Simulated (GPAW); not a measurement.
How far to go with the plane-wave cutoff: AuAl2 (I4mm, 3 atoms in the cell)

```
AuAl2
1.0
    0.00000     3.01500     3.01500
    3.01500     0.00000     3.01500
    3.01500     3.01500     0.00000
Al Au
2 1
Direct
  0.25000   0.25000   0.25000
  0.75000   0.75000   0.75000
  0.00829   0.00829   0.99171
```

Method of the run: PBE, GPAW PAW datasets PBE (gpaw-data 1.0.1) (plane waves; GPAW 25.7.0).

Base settings: mode = pw; ecut = 550 eV; xc = PBE; kpts = 4 4 4; mesh shift (steps) = 0 0 0; occupations.name = fermi-dirac; occupations.width = 0.1 eV; nbands = -11; convergence.forces = 0.001 eV/Å; symmetry.symmorphic = false.

The second cell is the first with its lattice scaled by 0.98.

The mesh stays at the base's, so the ladder's end is converged at best in this setting alone.

Only quantities that move along the ladder and can be compared are tabulated.

The count of work is k-points × plane waves × bands × iterations; it is no time. 

The starting cell has typed, rounded lattice constants, without a prior relaxation at this level. Its lattice was rescaled by up to half a per cent. One atom was moved a little off its site on purpose. Without a gap this mesh is coarse (it stands for a supercell whose shortest vector is 17 Å).

| ecut | free energy less the last step's (meV/atom) | energy of the compressed cell less the first (meV/atom) | pressure (GPa) | count of work / last |
|---|---|---|---|---|
| 190 eV | 121.08 | 33.89 | 1.10 | 0.050 |
| 220 eV | 109.12 | 33.78 | 0.13 | 0.062 |
| 250 eV | 76.23 | 32.90 | -0.56 | 0.093 |
| 275 eV | 47.58 | 32.83 | -0.24 | 0.11 |
| 300 eV | 28.14 | 34.88 | 0.48 | 0.10 |
| 330 eV | 19.71 | 34.92 | 1.16 | 0.14 |
| 385 eV | 18.01 | 34.89 | 1.30 | 0.21 |
| 440 eV | 13.77 | 34.96 | 1.09 | 0.23 |
| 495 eV | 8.82 | 34.90 | 1.19 | 0.27 |
| 550 eV | 7.10 | 34.93 | 1.33 | 0.27 |
| 605 eV | 6.86 | 34.94 | 1.34 | 0.39 |
| 660 eV | 5.91 | 34.95 | 1.27 | 0.43 |
| 740 eV | 3.31 | 34.92 | 1.22 | 0.44 |
| 825 eV | 1.13 | 34.92 | 1.29 | 0.50 |
| 960 eV | 0.10 | 34.92 | 1.34 | 0.65 |
| 1100 eV | 0.00 | 34.92 | 1.36 | 0.80 |
| 1320 eV | 0.00 | 34.92 | 1.37 | 1.0 |

Coarsest ecut that holds the energy of the compressed cell less the first within 0.2 meV/atom of the last step, with all finer ones: 300 eV, at 0.10 of the last step's count of work; the step before is off by 2.1 meV/atom.

Coarsest ecut that holds the pressure within 0.05 GPa of the last step, with all finer ones: 960 eV; the step before is off by 0.08 GPa.

Coarsest ecut that holds the free energy within 5 meV/atom of the last step, with all finer ones: 740 eV, at 0.44 of the last step's count of work; the step before is off by 5.9 meV/atom.

The energy difference between the two cells stays within 1 meV/atom of the last step's from 300 eV on, the total only from 960 eV on: much of the error is common to both cells and cancels.

Two neighbours can agree and both be off: 550 eV and 605 eV differ by 0.25 meV/atom in the free energy, yet lie about 6.9 meV/atom from the last step.
